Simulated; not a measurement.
Abridged output:

```
Pseudopotential: Li, paw, valence charge 3
Pseudopotential: V, paw, valence charge 13
Pseudopotential: O, paw, valence charge 6
Crystal: 10 atoms, lattice volume = 96.058 Å³
Basis set: ecut = 420 eV, 1881 PW (Γ), exchange–correlation on 80×80×80 points (8 copies of the dense FFT grid, shifted against one another)
Bands: 44, of which v1, the nominal top of the filled ones, is band 34 counted from 1 (33 counted from 0)
Symmetry: 6 space group operations
k-points: 90 of 512
Functional: x = pbesol(κ = 0.804, μ = 0.12345679012345678), c = pbesol(β = 0.046)
SCF iter   1: F=—  HF=-9550.160293 eV  |F-HF|=—  |Δ(HF+E_count)|=         —  Δρ=1.86e-2  dr2=2.85e-1  ethr=1.77e-3  ⟨swp⟩=6.7  Hψ=15223  notcnv=0
SCF iter   2: F=—  HF=-9550.142154 eV  |F-HF|=—  |Δ(HF+E_count)|=   1.81e-2  Δρ=1.62e-2  dr2=2.81e-1  ethr=4.19e-4  ⟨swp⟩=2.0  Hψ=6599  notcnv=0  defer=360
SCF 1 converged in 10 iterations: F = -9550.106948 eV  dr2 = 5.84e-10
SCF converged after 10 iterations
Free energy (F): -9550.106948 eV
Internal energy: -9550.106948 eV  (E = F + TS)
E sigma→0 (E₀):  -9550.106948 eV
Fermi energy:    7.377499 eV
--- Forces (eV/Å), atoms counted from 1 ---
  atom   1  Li    -0.00000000     0.00000000     0.00003695
  atom   2  Li     0.00000000    -0.00000000    -0.00003695
  atom   3  V      0.00000000    -0.00000000    -0.00028697
  atom   4  V      0.00000000     0.00000000     0.00028697
  atom   5  O      0.00006169     0.00013903    -0.00014417
  atom   6  O     -0.00006169    -0.00013903     0.00014417
  atom   7  O      0.00008956    -0.00012294    -0.00014417
  atom   8  O     -0.00008956     0.00012294     0.00014417
  atom   9  O     -0.00015125    -0.00001609    -0.00014417
  atom  10  O      0.00015125     0.00001609     0.00014417
--- Stress (GPa, compression-positive) ---
       -0.004849       0.000001      -0.000000
       -0.000001      -0.004849       0.000000
       -0.000000       0.000000       0.008810
  P = ⅓ Tr σ = -0.0003 GPa (-0.003 kbar)
```

Task: What was computed, and what are the main results?

Result: LiVO3, 10 atoms in the cell, with PBEsol, PAW, 420 eV (spin-orbit coupling left out). The last SCF converged to F = -9550.106948 eV, or -955.0107 eV per atom, at a pressure of 0.00 GPa. The total energy compares only with runs of the same code, potentials and settings.

Stability against distortions was not tested. Seeded moments were not kept for Nb → V. The final runs are not spin-polarised. The cell was made from LiNbO3 by this change: Nb → V; the result is a hypothetical phase, not in the database extracts checked.
